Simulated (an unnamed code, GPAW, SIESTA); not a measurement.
# One structure in several programs: Te2Mo (P-6m2, 3 atoms in the cell)

Self-consistent single point of a single MoTe2 layer with vacuum along c. The pressures are averaged over the whole cell, vacuum included, so they depend on its height.

```
CELL_PARAMETERS angstrom
      3.51715     0.00000     0.00000
     -1.75858     3.04594     0.00000
      0.00000     0.00000    17.31202
ATOMIC_POSITIONS crystal
  Te 0.33333 0.66667 0.89786
  Te 0.33333 0.66667 0.10214
  Mo 0.00000 0.00000 0.00000
```

Shared settings, as the unnamed code writes them: kpoints.mp_grid.grid = 2 2 1; scf.occupations.method = fixed. Potentials and cutoffs stand in the table.

| code | model | pressure (GPa) | largest force (eV/Å) | cutoff |
|---|---|---|---|---|
| unnamed code | LDA (PW92), PAW files made with PBE | -0.14 | 0.330 | 30.9 Ry |
| GPAW | LDA (Perdew-Wang 92), GPAW PAW datasets LDA (gpaw-data 1.0.1) | -0.48 | 0.204 | 550 eV |
| SIESTA | LDA PW92, numerical atomic orbitals DZP, PseudoDojo LDA standard norm-conserving potentials (rewritten from UPF to PSML) | 0.55 | 0.824 | grid 300 Ry |

On the unnamed code's run: spin-orbit coupling is off. Spin polarisation is off.

The spread over the programs that give each value: pressure within 1.03 GPa; largest force within 0.620 eV/Å.

SIESTA uses small atom-centred bases, whose incompleteness enters pressures, forces and empty levels differently from a plane-wave cutoff. The unnamed code's pressure is given at a fixed set of plane waves, as the other plane-wave codes print theirs. In the force vectors, SIESTA (by 0.557) lies more than 0.08 eV/Å from the median of the plane-wave programs.

This mesh misses zone-boundary points where a band edge of such crystals can lie, so no gaps are given.

On the base mesh (6 6 1) the same programs gave: the unnamed code pressure -0.44 GPa; GPAW pressure -0.77 GPa; SIESTA pressure 0.18 GPa. The largest force falls there to 0.111 eV/Å in the unnamed code and 0.003 eV/Å in GPAW, so the 2 2 1 mesh is too coarse and much of these two programs' forces in the table comes from it.

The starting cell comes from a database of computed structures (which also holds hypothetical and non-ambient phases and stackings), without a prior relaxation at this level. Its lattice was rescaled by a random factor within 2.5 % of one.

Left out of this page: CP2K (on another mesh).

Keys are those of the unnamed code.
